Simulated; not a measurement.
Results of HSE06 (PAW) for Si5Te8 (model structure, P-3m1, No. 164, 13 atoms in the cell).

The input as run:

Input:
```yaml
crystal:
  lattice:
    - [7.6914029692, 0.0000002921, 0.0]
    - [-3.8457017376, 6.660950216, 0.0]
    - [0.0, 0.0, 6.5962238138]
  atoms:
    - { symbol: Si, position: [0.0, 0.0, 0.0] }
    - { symbol: Te, position: [0.1677160257, 0.3354320514, 0.7528174316] }
    - { symbol: Te, position: [0.3354320514, 0.1677160257, 0.2471825684] }
    - { symbol: Si, position: [0.0, 0.5, 0.0] }
    - { symbol: Te, position: [0.1677160257, 0.8322839743, 0.7528174316] }
    - { symbol: Te, position: [0.3333333333, 0.6666666667, 0.2355947839] }
    - { symbol: Si, position: [0.5, 0.0, 0.0] }
    - { symbol: Te, position: [0.6666666667, 0.3333333333, 0.7644052161] }
    - { symbol: Te, position: [0.8322839743, 0.1677160257, 0.2471825684] }
    - { symbol: Si, position: [0.5, 0.5, 0.0] }
    - { symbol: Te, position: [0.6645679486, 0.8322839743, 0.7528174316] }
    - { symbol: Te, position: [0.8322839743, 0.6645679486, 0.2471825684] }
    - { symbol: Si, position: [0.0, 0.0, 0.5] }
basis:
  ecutwfc: 460
  ecutrho_ratio: 4
  xc_grid: 2
kpoints:
  mp_grid: { grid: [6, 6, 4] }
hamiltonian:
  xc: hse06
  dispersion: none
  pseudopotentials: { kind: paw }
scf:
  occupations: { method: fermi_dirac, width: 0.05 }
  convergence: { dr2_threshold: 0.0000000013 }
output:
  forces: true
  stress: true
  eigenvalues: true
```

### Question
How many irreducible k-points, plane waves at Γ does the program set up, and what pressure does the run end with?

### Answer
24 irreducible k-points, 7589 plane waves at Γ; P = 0.54 GPa, so the cell is compressed on average and its volume would grow at this level.

From the output:

```
WARN output.stress: scf.exx.energy_threshold = 1e-6 eV is looser than the 1.3e-7 eV advised for a stress under a hybrid functional (1e-8 eV for each atom of …
Crystal: 13 atoms, lattice volume = 337.938 Å³
Basis set: ecut = 460 eV, 7589 PW (Γ), exchange–correlation on 108×108×96 points (8 copies of the dense FFT grid, shifted against one another)
Bands: 89, of which v1, the nominal top of the filled ones, is band 74 counted from 1 (73 counted from 0)
Symmetry: 12 space group operations
Space group: P-3m1 (ITA 164), of the structure as read, at distance tolerance 7.0e-5 Å
k-points: 24 of 144
SCF iter   1: F=—  HF=-59017.313594 eV  |F-HF|=—  |Δ(HF+E_count)|=         —  Δρ=2.31e-3  dr2=2.43e-2
SCF iter   2: F=—  HF=-59017.316297 eV  |F-HF|=—  |Δ(HF+E_count)|=   2.70e-3  Δρ=1.44e-3  dr2=1.07e-2
  ...
SCF 1 converged in 10 iterations: F = -59017.316162 eV  dr2 = 1.99e-10
Crystal: 13 atoms, lattice volume = 337.938 Å³
Initial density: handed on by an earlier stage of this run
Crystal: 13 atoms, lattice volume = 337.938 Å³
SCF iter   9: F=—  HF=-59054.589226 eV  |F-HF|=—  |Δ(HF+E_count)|=  1.46e-11  Δρ=6.00e-8  dr2=3.24e-10
SCF iter  10: F=-59054.589226 eV  HF=-59054.589226 eV  |F-HF|=1.31e-10  |Δ(HF+E_count)|=   2.23e-9  Δρ=1.75e-7  dr2=1.88e-10
SCF 3 converged in 10 iterations: F = -59054.589226 eV  dr2 = 1.88e-10
Free energy (F): -59054.589226 eV
Internal energy: -59054.546342 eV  (E = F + TS)
E sigma→0 (E₀):  -59054.567784 eV
Fermi energy:    9.226028 eV
--- Forces (eV/Å), atoms counted from 1 ---
  atom   1  Si     0.00000000     0.00000000     0.00000000
  atom   2  Te     0.00000000    -0.04749360     0.16931192
  atom   3  Te    -0.04113066    -0.02374680    -0.16931192
  atom   4  Si    -0.00000000     0.00000000     0.00000000
  atom   5  Te    -0.04113066     0.02374680     0.16931192
  atom   6  Te     0.00000000    -0.00000000    -0.19260156
  atom   7  Si    -0.00000000     0.00000000     0.00000000
  atom   8  Te    -0.00000000     0.00000000     0.19260156
  atom   9  Te     0.04113066    -0.02374680    -0.16931192
  atom  10  Si    -0.00000000    -0.00000000     0.00000000
  atom  11  Te     0.04113066     0.02374680     0.16931192
  atom  12  Te    -0.00000000     0.04749360    -0.16931192
  atom  13  Si     0.00000000    -0.00000000     0.00000000
--- Stress (GPa, compression-positive) ---
        0.683724      -0.000000      -0.000000
       -0.000000       0.683724      -0.000000
        0.000000      -0.000000       0.260595
  P = ⅓ Tr σ = 0.5427 GPa (5.427 kbar)
```

The PAW data were made under PBE.

Note: the run warned that the count of filled bands differs between k points. Note: HSE06 gives no gap here; on this mesh the bands overlap by 1.5 eV. Note: the relaxation could raise the start's symmetry but not lower it, so the cell can be a saddle point. Note: cell and atoms aren't relaxed at this level (largest force component 0.19 eV/Å, pressure 0.5 GPa).

A model structure was made by putting elements into a prototype or built by hand; it is no filed structure, need not be a known phase, and can be a saddle point held by its symmetry.

The program is a quantum-chemistry and plane-wave code.
